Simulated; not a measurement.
A geometry from early in the relaxation of a constructed model of the (100) surface of 3C silicon carbide, Si-terminated, top plane replaced by B dimers, 2x1 (bottom of the slab: dihydride, held).

Host crystal: 3C silicon carbide, with a band gap (PBE, scalar-relativistic without spin-orbit coupling).

```yaml
crystal:
  lattice:
    - [0.00000, 6.19426, 0.00000]
    - [-3.09713, 0.00000, 0.00000]
    - [0.00000, 0.00000, 24.50000]
  atoms:
    - { symbol: C, position: [0.25000, 0.00000, 0.36411] }
    - { symbol: C, position: [0.75000, 0.00000, 0.36411] }
    - { symbol: Si, position: [0.25000, 0.50000, 0.40880] }
    - { symbol: Si, position: [0.75000, 0.50000, 0.40880] }
    - { symbol: C, position: [0.00003, 0.50000, 0.45345] }
    - { symbol: C, position: [0.50000, 0.50000, 0.45351] }
    - { symbol: Si, position: [0.99815, 0.00000, 0.49817] }
    - { symbol: Si, position: [0.50170, 0.00000, 0.49831] }
    - { symbol: C, position: [0.24933, 0.00000, 0.54227] }
    - { symbol: C, position: [0.75059, 0.00000, 0.54365] }
    - { symbol: Si, position: [0.24654, 0.50000, 0.58745] }
    - { symbol: Si, position: [0.75152, 0.50000, 0.58930] }
    - { symbol: C, position: [0.00135, 0.50000, 0.63443] }
    - { symbol: C, position: [0.49695, 0.50000, 0.63219] }
    - { symbol: B, position: [0.10611, 0.00000, 0.65750] }
    - { symbol: B, position: [0.39767, 0.00000, 0.64751] }
    - { symbol: H, position: [0.39014, 0.00000, 0.33458] }
    - { symbol: H, position: [0.10986, 0.00000, 0.33458] }
    - { symbol: H, position: [0.89014, 0.00000, 0.33458] }
    - { symbol: H, position: [0.60986, 0.00000, 0.33458] }
```

Set-up: 20 atoms, 8.1 Å thick at the start with caps and adatoms (thin: gaps and levels are the slab's own); mesh 5x9x1; 0.025 eV smearing; dipole correction on; one frame; held to the start's symmetry, so lower structures may exist; no spin, no spin-orbit, no U.

Q: Which of the free atoms feel forces over three tenths of the largest in PBE, and what are they? Held atoms (counted from 1): 1, 2, 3, 4, 17, 18, 19, 20.

A: 

```csv
atom,Fx (eV/Å),Fy,Fz
B15,0.00,-0.49,-2.50
C13,0.00,0.83,1.35
B16,0.00,0.28,1.05
Si11,0.00,-0.26,-0.73
```
